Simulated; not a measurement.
We look at the energy of configuration A over configuration B. The value is E(A) − E(B).

Cell A: a layer of MoS2 (R3m), 28 atoms, hexagonal cell of 9.46 Å (77.5 Å²), symmetry P3m1 within 0.02 Å, 4.1 Å thick under 17 Å of vacuum, in-plane vectors held at the crystal's; planes from bottom to top: S9 | Mo9 | S9 | W, its two faces unlike (dipole correction applied); added, foreign or displaced atoms, above the top plane: W bound to 3 S at 2.18 Å; the host is a cell whose start was taken from, or built on, an entry of a structure database, and that this text hasn't matched to a measured one; spin state with PBE: run without spin, k-point mesh 4×4×1.
```xyz
28
Lattice="9.4596 0.0000 0.0000 -4.7298 8.1922 0.0000 0.0000 0.0000 20.6968" Properties=species:S:1:pos:R:3 pbc="T T T"
S      0.0218     1.8331     7.9113
Mo     0.0067    -0.0039     9.4507
S      0.0095     1.8260    11.0034
S     -1.5766     4.5357     7.8638
Mo    -1.5766     2.7385     9.4507
S     -1.5766     4.5502    11.0164
S     -3.1666     7.2898     7.8638
Mo    -3.1315     5.4740     9.4428
S     -3.1541     7.2825    11.0164
S      3.1532     1.8328     7.9103
Mo     3.1532    -0.0250     9.4428
S      3.1532     1.5731    11.2360
S      1.5873     4.5451     7.9103
Mo     1.6341     2.7640     9.4765
S      1.3623     4.6750    11.2360
S      0.0135     7.2898     7.8638
Mo    -0.0217     5.4740     9.4428
S      0.0009     7.2825    11.0164
S      6.2846     1.8331     7.9113
Mo     6.2996    -0.0039     9.4507
S      6.2969     1.8260    11.0034
S      4.7191     4.5451     7.9103
Mo     4.6723     2.7640     9.4765
S      4.9441     4.6750    11.2360
S      3.1532     7.2568     7.9113
Mo     3.1532     5.3951     9.4765
S      3.1532     7.2711    11.0034
W      3.1532     3.6410    11.9186
```

Cell B: a layer of MoS2 (R3m), 28 atoms, hexagonal cell of 9.46 Å (77.5 Å²), symmetry P3m1 within 0.02 Å, 4.2 Å thick under 16 Å of vacuum, in-plane vectors held at the crystal's; planes from bottom to top: S9 | Mo9 | S9 | W, its two faces unlike (dipole correction applied); added, foreign or displaced atoms, above the top plane: W bound to 3 S at 2.22 Å; the host is a cell whose start was taken from, or built on, an entry of a structure database, and that this text hasn't matched to a measured one; spin state with PBE: run without spin, k-point mesh 4×4×1.
```xyz
28
Lattice="9.4596 0.0000 0.0000 -4.7298 8.1922 0.0000 0.0000 0.0000 20.6968" Properties=species:S:1:pos:R:3 pbc="T T T"
S      0.0337     1.8399     7.9269
Mo     0.0188    -0.0227     9.4308
S     -0.2047     1.7023    11.2490
S     -1.5902     4.5591     7.8684
Mo    -1.5868     2.7584     9.4308
S     -1.5715     4.5483    11.0235
S     -3.1532     7.2663     7.8684
Mo    -3.1532     5.4615     9.4615
S     -3.1532     7.2879    11.0235
S      3.1195     1.8399     7.9269
Mo     3.1344    -0.0227     9.4308
S      3.3579     1.7023    11.2490
S      1.5766     4.5123     7.9269
Mo     1.5766     2.7307     9.5009
S      1.5766     4.7876    11.2490
S      0.0015     7.2829     7.8634
Mo    -0.0290     5.4565     9.4308
S     -0.0065     7.2783    10.9946
S      6.3064     1.8187     7.8634
Mo     6.3064     0.0000     9.4355
S      6.3064     1.8279    10.9946
S      4.7433     4.5591     7.8684
Mo     4.7400     2.7584     9.4308
S      4.7246     4.5483    11.0235
S      3.1517     7.2829     7.8634
Mo     3.1822     5.4565     9.4308
S      3.1596     7.2783    10.9946
W      1.5766     2.7307    12.0918
```

Plane-wave PAW calculations with the program, its PAW set soft_1, cutoff 420 eV, 500 eV for r2SCAN. The structures are at rest with PBE+D3(BJ), within the held lattices; other levels are single points on them. HSE06 runs on coarser k-point meshes, mended by the PBE difference between the two meshes. Neutral cells; Fermi-Dirac smearing of at most 0.05 eV in the solids, energies taken to zero width. The lattices are those relaxed with PBE+D3(BJ), so at other levels the solids can be strained, which adds to the spread. Larger cells are relaxed from a start prepared with the learned potential CHGNet till forces fall under 0.03 eV/Å, which some starts already meet. A dispersion term (D3(BJ), or D4 for r2SCAN) was computed beside these levels and is taken off wherever the name lacks it. No zero-point or thermal terms. No structure search was made; lower ones may exist. The runs are scalar-relativistic, without spin-orbit coupling. Both cells were run only without spin polarisation. A lone W atom on MoS2 can carry a magnetic moment, so spin-polarised states may lie lower and could change the order. The values compare the non-magnetic states alone. No Hubbard U is applied. No correction for cell size. Cell A has symmetry P3m1 within 0.02 Å and got no random move, so less symmetric positions, which may lie lower, weren't tried. Cell B has symmetry P3m1 within 0.02 Å and got no random move, so less symmetric positions, which may lie lower, weren't tried.

Levels: PBE, PBE+D3(BJ), LDA, r2SCAN, r2SCAN+D4, HSE06.

Task: Do the levels agree on which is lower, with both cells held non-magnetic?

Result: too close to call: PBE (-0.02), r2SCAN (-0.01), r2SCAN+D4 (-0.02); A: PBE+D3(BJ) (-0.06), LDA (-0.15), HSE06 (-0.10) (values in eV; within 0.05 eV of zero counts as too close to call). The levels shown span 0.14 eV, from LDA (-0.15) to r2SCAN (-0.01).
